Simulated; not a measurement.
Take TiS2 in the CdI2 type structure (space group P-3m1, No. 164; layered, stacked along the Cartesian z axis) as the base.

```
TiS2
1.0
    3.40998     0.00000     0.00000
   -1.70499     2.95313     0.00000
    0.00000     0.00000     5.74070
Ti S
1 2
Direct
  0.00000   0.00000   0.00000
  0.33333   0.66667   0.24491
  0.66667   0.33333   0.75509
```

All numbers come from an electronic-structure code, r2SCAN+rVV10, PAW, cutoff 500 eV, no spin-orbit coupling.

Modification: every lattice vector is stretched by 1.88 %; the atoms relax in the strained cell.

### Question
How does this affect the mean gap deformation potential ΔEg/Δln V?

### Answer
The mean gap deformation potential ΔEg/Δln V comes out as +4.1 eV.

### Question
How does this affect the valley order?

### Answer
The valley order (the lowest conduction-band minima on the path, energy above the VBM, named in the base's zone) comes out as L (1/2, 0, 1/2) 0.36 eV; A (0, 0, 1/2) 0.67 eV; K (1/3, 1/3, 0) 1.28 eV.

Whether these cells are dynamically stable was not tested. All final runs are without spin polarisation.
